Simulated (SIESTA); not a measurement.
Worked example: self-consistent single point of PdIn (P1, 2 atoms in the cell) in SIESTA.

Level of theory: GGA revPBE, numerical atomic orbitals TZP, PseudoDojo PBE standard norm-conserving potentials (rewritten from UPF to PSML) (SIESTA).

```
CELL_PARAMETERS angstrom
      3.25000     0.00000     0.00000
      0.00000     3.25000     0.00000
      0.00000     0.00000     3.25000
ATOMIC_POSITIONS crystal
  In 0.49495 0.50150 0.49350
  Pd 0.00505 0.99850 0.00650
```

Reference input (self-consistent single point, DFT, GGA revPBE, numerical atomic orbitals TZP, PseudoDojo PBE standard norm-conserving potentials (rewritten from UPF to PSML)): XC.functional = GGA; XC.authors = revPBE; potentials = PseudoDojo PBE standard; PAO.BasisSize = TZP; PAO.EnergyShift = 0.005 Ry; MeshCutoff = 300 Ry; kgrid.MonkhorstPack = 10 10 10; OccupationFunction = FD; ElectronicTemperature = 1160.45 K; MaxSCFIterations = 150; SCF.Mixer.Method = Broyden; SCF.Mixer.Weight = 0.1. This run's input differs from it in these lines:

```diff
@@ -26,3 +26,3 @@
 PAO.EnergyShift              0.005 Ry
-MeshCutoff                   300 Ry
+MeshCutoff                   150 Ry
 %block kgrid.MonkhorstPack
```

Log, with long lists cut:

```
        iscf     Eharris(eV)        E_KS(eV)     FreeEng(eV)     dDmax    Ef(eV) dHmax(eV)
   scf:    1    -5481.710866    -5495.254606    -5495.275699  1.232234 -5.056090  5.078650
   scf:    2    -5496.399375    -5495.868039    -5495.889717  0.182884 -4.959985  3.878172
   scf:    3    -5496.581150    -5496.398413    -5496.421781  0.321754 -4.758034  1.360849
   scf:    4    -5496.349636    -5496.404127    -5496.426679  0.121047 -4.957090  1.198689
   scf:    5    -5496.463440    -5496.449195    -5496.472560  0.059838 -4.891139  0.046744
   scf:    6    -5496.446783    -5496.448208    -5496.471495  0.007491 -4.912530  0.206825
   scf:    7    -5496.449380    -5496.449255    -5496.472688  0.009678 -4.898549  0.009081
   scf:    8    -5496.449268    -5496.449262    -5496.472690  0.000288 -4.898982  0.003046
   scf:    9    -5496.449267    -5496.449265    -5496.472690  0.000181 -4.899301  0.000618
   scf:   10    -5496.449265    -5496.449265    -5496.472690  0.000014 -4.899294  0.000432
SCF Convergence by DM+H criterion
max |DM_out - DM_in|         :     0.0000139073
max |H_out - H_in|      (eV) :     0.0004322574
SCF cycle converged after 10 iterations

Using DM_out to compute the final energy and forces

siesta: E_KS(eV) =            -5496.4493

siesta: E_KS - E_eggbox =     -5496.4493

siesta: Atomic forces (eV/Ang):
     1    0.172349   -0.051726    0.222529
     2   -0.194922    0.057965   -0.249065
   Tot   -0.022572    0.006239   -0.026536
   Max    0.249065
   Res    0.175731    sqrt( Sum f_i^2 / 3N )
   Max    0.249065    constrained

Stress tensor Voigt[x,y,z,yz,xz,xy] (kbar):      -83.14      -83.39      -83.06        0.53       -1.89        0.42
(Free)E + p*V (eV/cell)    -5494.6901
Target enthalpy (eV/cell)    -5496.4727

siesta: Program's energy decomposition (eV):
siesta: FreeEng =     -5496.472690

   [... lines left out ...]
siesta:    -0.051895    0.000261   -0.001178
siesta:     0.000261   -0.052048    0.000330
siesta:    -0.001178    0.000330   -0.051841

siesta: Cell volume =         34.328125 Ang**3

siesta: Pressure (static):
siesta:                Solid            Molecule  Units
siesta:           0.00056557          0.00050466  Ry/Bohr**3
siesta:           0.05192807          0.04633565  eV/Ang**3
siesta:          83.19794062         74.23789415  kBar
```

The run converged in 10 iterations. Against the reference run the free energy falls by 18.2 meV/atom, the pressure goes from 8.14 to 8.32 GPa and the largest force goes from 0.289 to 0.322 eV/Å.

The starting cell has typed, rounded lattice constants, without a prior relaxation at this level. Its atoms were displaced at random from the sites of space group no. 221. Spin polarisation is off. Values carry the incompleteness of an atom-centred basis.

Cost on one core of a shared machine: roughly 80 s.
